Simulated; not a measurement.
# Effect of H interstitial (started 1.59 Å from the nearest host atom) on VN

Start from an 8-atom supercell of VN in the rock salt structure (space group Fm-3m, No. 225; a = 4.0731 Å) at its relaxed geometry.

Modification: a neutral H interstitial (started 1.59 Å from the nearest host atom), atoms relaxed at fixed cell, starting from a slightly rattled geometry.

Calculations: Kohn–Sham DFT with the PBEsol functional, run with PAW and 420 eV plane waves, scalar-relativistic without spin-orbit coupling. Γ-centred 8×8×8 mesh, Fermi–Dirac width 0.05 eV.

The largest displacement of a host atom from its site in the perfect cell amounts to 0.20 Å and the final site of the added atom comes out as 4 V at 1.62–1.80 Å (tetrahedral).

Final structure:

```yaml
crystal:
  lattice:
    - [-4.07315, 0.00000, 0.00000]
    - [0.00000, 0.00000, 4.07315]
    - [0.00000, 4.07315, 0.00000]
  atoms:
    - { symbol: N, position: [0.96949, 0.98165, 0.99496] }
    - { symbol: N, position: [0.51211, 0.97826, 0.48511] }
    - { symbol: N, position: [0.50846, 0.52034, 0.99352] }
    - { symbol: N, position: [0.96826, 0.52166, 0.53632] }
    - { symbol: V, position: [0.47284, 0.48574, 0.50577] }
    - { symbol: V, position: [0.00945, 0.48075, 0.04018] }
    - { symbol: V, position: [0.00433, 0.01717, 0.50803] }
    - { symbol: V, position: [0.47409, 0.01588, 0.95911] }
    - { symbol: H, position: [0.24493, 0.24482, 0.25865] }
```

Cost of the whole job for the changed cell (relaxation, final SCF and bands): around 30 core-minutes (rough).

Other magnetic orders, which the real material may have, were not ruled out. The cell is small, so the values are those of an ordered compound at a high defect concentration; dilute-limit values will differ. Seeded moments were not kept for H interstitial (started 1.59 Å from the nearest host atom) and the base. Spin-polarised in the final run: H interstitial (started 1.59 Å from the nearest host atom); the other runs are not. The defect cell is spin-polarised and ends with 0.0 μB.
